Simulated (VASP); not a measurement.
**ZnSe: band gap against strain**

ZnSe (zinc blende, F-43m, 22.361 Å³/atom and stress up to 0.20 GPa in the relaxed cell, cube axes along x, y and z) under an engineering shear γ in the xy plane. PBEsol in VASP (plane waves, PAW), 480 eV, 10×10×10 Γ-centred mesh, Gaussian smearing 0.05 eV; ions are relaxed, or left where forces stay under 0.02 eV/Å, within the symmetry of each cell. Gaps are the smallest on the run's k-mesh, which can miss an edge that lies off it, without spin-orbit coupling; in all rows the valence edge lies at Γ and the conduction edge at Γ.

Here s stands for strain and Eg for gap.

| strain (%) | gap (eV) |
|---|---|
| 0.00 | 1.241 |
| 0.50 | 1.226 |
| 1.00 | 1.210 |
| 1.50 | 1.193 |
| 3.00 | ? |

Using a straight line, estimate the missing Eg at s = 3.00 from the other rows, showing the fit.

Means: s 0.75000, Eg 1.2175. About the means, the sum of products is -0.040000 and the sum of squares of s is 1.2500; the slope is their ratio. Least squares gives Eg = 1.2415 - 0.03200·s. Residuals (row less fit): -0.0005, 0.0005, 0.0005, -0.0005; standard error 0.0007 (degrees of freedom: 2). Over these rows the gap moves by -3.20 ± 0.06 eV per unit strain. At the withheld row, Eg = 1.2415 - 0.03200 × 3.0 = 1.1455 eV. The calculation gives 1.139 eV, 0.0065 eV below the prediction (6.4 % of the range of Eg in the table). The row lies outside the fitted rows, so this is an extrapolation. From the scatter of the fitted rows alone, a prediction at this place has a standard error of 0.0016 eV, so the miss is 4.1 times that.

A polynomial of degree 2 through the 6 other runs of the series gives 1.139 there, so most of the miss is curvature that the fit leaves out. Spin-orbit coupling is left out, which can shift this property for ZnSe. Rows are the converged runs of the series near zero and its far end, less any whose ions stayed unrelaxed beside relaxed ones; series whose fitted rows scatter by over a few per cent of the range, as at a crossing or softening among them, aren't shown in this form. Most that stay on the fit to the last digits aren't either.
